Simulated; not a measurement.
A stack in vacuum: 3 layers of BAs-ML, started at parallel, no shift (facing As atop As and B atop B, which symmetry holds and which is mostly a maximum against sliding; BAs-ML a predicted or substrate-bound sheet, here free).

Computed with PBE+D3(BJ) (plane waves to 420 eV, PAW). Scalar-relativistic, without spin–orbit coupling; PBE gaps are too small against experiment. Its k-point mesh 12×12×1, Fermi–Dirac width 0.01 eV. A dipole correction is on.

Problem. Predict its spacing and the separation at K of the highest filled and lowest empty levels.

Solution. 
| Quantity | Value |
|---|---|
| gap between facing atomic planes | 4.11, 4.07 Å (equal by symmetry; the difference is left over from the relaxation) |
| step of the vacuum level across the stack (top less bottom) | 0.00 eV |
| PBE separation of the highest filled and lowest empty levels at K | 0.19 eV, in inverted order (mostly B below mostly As); not the band gap, which can be far smaller or closed close to K, between the points of this mesh |
| these two levels at K, under the vacuum level of the lower face | 4.59 and 4.40 eV |
